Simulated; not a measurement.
Consider FeSi2 (space group P4/mmm, No. 123; a = 2.677 Å, c = 5.106 Å; not spin-polarised; relaxed with 0.1 eV smearing). Axes: x, y, z lie along a, b, c of the conventional cell.

All numbers come from an electronic-structure code, PBEsol, PAW, cutoff 420 eV, without spin-orbit coupling.

Strains are applied to the cell and any free atomic positions relax; under biaxial strain the out-of-plane vector relaxes too.

One change was made to it. Results:

```json
[
 {"quantity": "pressure (mean of the normal stresses, compression positive)", "base": "0.0 GPa", "after": "0.3 GPa"},
 {"quantity": "shortest interatomic distance", "base": "233.1 pm", "after": "231.8 pm"}
]
```

Task: What was done to the base?
A) tensor shear ε_xy = +1.95 %
B) strain tensor (xx, yy, zz, yz, xz, xy) = (+0.39, +0.53, +0.84, +0.40, +0.11, +0.45) %
C) uniaxial strain ε_xx = −0.40 %
D) biaxial strain +2.30 %, plane normal [001], relaxed out of plane

Result: A, tensor shear ε_xy = +1.95 %. For comparison, the shortest interatomic distance in the other runs: biaxial strain +2.30 %, plane normal [001], relaxed out of plane gives 233.1 pm; uniaxial strain ε_xx = −0.40 % gives 232.9 pm; strain tensor (xx, yy, zz, yz, xz, xy) = (+0.39, +0.53, +0.84, +0.40, +0.11, +0.45) % gives 235.2 pm.

Stability against distortions was not tested. Seeded moments were not kept for the base. All final runs are without spin polarisation.
